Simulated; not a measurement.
Cell of wurtzite AlN (0 0 1) on corundum In2O3 (0 0 1) (film strained to the substrate, faces as cut), relaxed at this level with a, b, gamma of the cell held:

```xyz
66
Lattice="5.5754 -0.0005 0.0583 2.7876 4.8281 0.0827 0.7779 -2.0782 30.0457" Properties=species:S:1:pos:R:3 pbc="T T T"
In     6.0163     3.6131     2.7718
In     6.0128     0.3886     3.1454
In     3.2494     2.0214     1.1564
In     3.2012     1.9767     5.0440
O      6.7895     2.0977     4.3904
O      5.1712     1.9242     1.8955
O      4.1059     0.1976     4.3458
O      7.9238     3.7291     1.9422
O      4.3122     3.6524     4.3842
O      2.1963     0.3835     1.8406
In     5.9596     0.3233     7.4653
In     3.1724     1.9383     8.2679
In     5.9825     3.5728     5.8436
In     5.8927     3.5726     9.9934
O      3.9517     3.7271     9.2576
O      7.9010     3.3576     6.8600
O      6.8324     1.8193     9.3377
O      2.3918     0.4918     6.8077
O      4.3128     0.3435     9.2805
O      4.8491     1.9908     6.8453
In     3.2628     1.8284    12.7948
In     6.0266     3.4733    13.2120
In     5.9986     0.3375    10.6997
In     5.9133     0.1241    14.0525
O      3.8668     0.3303    14.2196
O      2.3751     0.1468    11.7015
O      4.2527     3.1737    14.3650
O      5.2220     2.0499    11.7900
O      7.0626     1.9016    14.3024
O      8.0042     3.7162    12.2237
Al     4.2312     0.1326    16.8083
Al     4.2364     3.2886    16.2471
Al     7.0410     1.7801    16.2221
Al     5.9863     0.0884    19.4364
Al     6.0278     3.2700    18.7756
Al     3.2310     1.7493    18.7459
N      4.2159     0.0949    18.8087
N      4.2090     3.2764    19.3606
N      6.9894     1.7333    19.3810
N      6.0757     0.1264    16.3044
N      6.0418     3.2844    16.8153
N      3.2363     1.7893    16.8074
Al     4.1875     0.0579    21.9473
Al     1.4096    -1.5869    21.2346
Al     6.9813     1.7202    21.3339
Al     6.0401     0.0298    24.3503
Al     3.1430    -1.6575    23.7723
Al     3.1447     1.7332    23.8079
N      4.1366     0.0353    24.0055
N      1.3370    -1.5905    24.2218
N      6.9128     1.6531    24.3107
N      5.9879     0.0631    21.4270
N      3.2205    -1.5677    21.8186
N      3.2220     1.6879    21.8501
Al     4.0145     0.0123    26.0315
Al     1.3026    -1.6412    26.3322
Al     6.8790     1.6580    26.4109
Al     5.8881    -0.0151    28.5037
Al     3.1074    -1.6172    28.4629
Al     3.1072     1.5868    28.4999
N      4.0395    -0.0217    29.0250
N      1.2381    -1.6150    28.4911
N      6.8132     1.5837    28.6195
N      5.8588     0.0122    26.3722
N      3.1779    -1.5392    26.4785
N      3.1711     1.5489    26.5140
```

Level of theory: PBE (plane waves to 420 eV, PAW). Scalar-relativistic, without spin–orbit coupling; the runs are not spin-polarised. Its k-point mesh 5×5×1, Fermi–Dirac width 0.05 eV.

**Question.** Give the plane-averaged electrostatic potential energy of an electron along the normal (the smooth PAW potential), about its mean over the cell.

**Answer.** 
```
z (Å) | V (eV)
    0.000 | ############################## 8.36
    0.278 | ############################ 7.54
    0.557 | ######################### 6.11
    0.696 | ######################## 5.48
    0.974 | ###################### 4.52
    1.252 | ################## 2.54
    1.531 | ############ -0.64
    1.809 | ######### -2.26
    1.948 | ######### -2.24
    2.226 | ########### -1.28
    2.505 | ############# -0.28
    2.783 | ########### -0.92
    3.061 | ############ -0.58
    3.201 | ############# 0.13
    3.479 | ################## 2.20
    3.757 | ################## 2.53
    4.035 | ############## 0.47
    4.314 | ########## -1.65
    4.592 | ########## -1.43
    4.731 | ############ -0.64
    5.010 | ############## 0.67
    5.288 | ############# -0.10
    5.566 | ############# 0.11
    5.844 | ################ 1.29
    5.984 | ################# 1.85
    6.262 | ############### 0.69
    6.540 | ########## -1.63
    6.819 | ####### -3.14
    7.097 | ######### -2.27
    7.236 | ########### -1.26
    7.514 | ############# -0.02
    7.793 | ############ -0.54
    8.071 | ############# 0.01
    8.349 | ################ 1.18
    8.488 | ################ 1.49
    8.767 | ############# -0.20
    9.045 | ######## -2.42
    9.323 | ###### -3.55
    9.602 | ######## -2.45
    9.741 | ########## -1.50
   10.019 | ########### -0.89
   10.297 | ########### -1.27
   10.576 | ############ -0.36
   10.854 | ################ 1.26
   10.993 | ################# 1.83
   11.271 | ################ 1.44
   11.550 | ############## 0.26
   11.828 | ########### -1.17
   12.106 | ######### -1.87
   12.385 | ######### -2.14
   12.524 | ######## -2.72
   12.802 | ###### -3.61
   13.080 | #### -4.29
   13.359 | ##### -4.25
   13.637 | ##### -4.25
   13.776 | ### -4.90
   14.054 | ## -5.59
   14.333 | ##### -4.12
   14.611 | ############## 0.19
   14.889 | ####################### 4.82
   15.029 | ######################## 5.63
   15.307 | ####################### 4.82
   15.585 | ################## 2.61
   15.863 | ############# 0.09
   16.142 | ######## -2.74
   16.281 | ##### -4.19
   16.559 | ## -5.59
   16.838 | ###### -3.50
   17.116 | ############### 0.77
   17.394 | ###################### 4.28
   17.533 | ####################### 5.12
   17.812 | ####################### 4.96
   18.090 | ################### 3.06
   18.368 | ############### 0.69
   18.647 | ######### -1.95
   18.925 | #### -4.70
   19.064 | ## -5.30
   19.342 | ##### -3.79
   19.621 | ############## 0.22
   19.899 | ##################### 3.80
   20.177 | ######################## 5.16
   20.316 | ####################### 5.03
   20.595 | #################### 3.43
   20.873 | ################ 1.21
   21.151 | ########## -1.60
   21.430 | ### -4.84
   21.569 | ## -5.71
   21.847 | #### -4.54
   22.125 | ############# -0.30
   22.404 | #################### 3.48
   22.682 | ####################### 4.97
   22.821 | ####################### 4.90
   23.099 | #################### 3.38
   23.378 | ################ 1.26
   23.656 | ######### -2.11
   23.934 | ## -5.72
   24.074 |  -6.52
   24.352 | #### -4.77
   24.630 | ############## 0.21
   24.908 | ##################### 3.85
   25.187 | ###################### 4.56
   25.326 | ##################### 4.08
   25.604 | ################# 1.98
   25.883 | ########## -1.36
   26.161 | ### -5.17
   26.439 |  -6.45
   26.717 | ###### -3.38
   26.857 | ############ -0.70
   27.135 | ##################### 4.03
   27.413 | ######################## 5.24
   27.692 | #################### 3.40
   27.970 | ############# 0.09
   28.109 | ########## -1.59
   28.387 | ##### -4.24
   28.666 | ### -5.06
   28.944 | ######## -2.74
   29.222 | ################# 2.16
   29.361 | ###################### 4.45
   29.640 | ############################ 7.46
   29.918 | ############################## 8.36
```
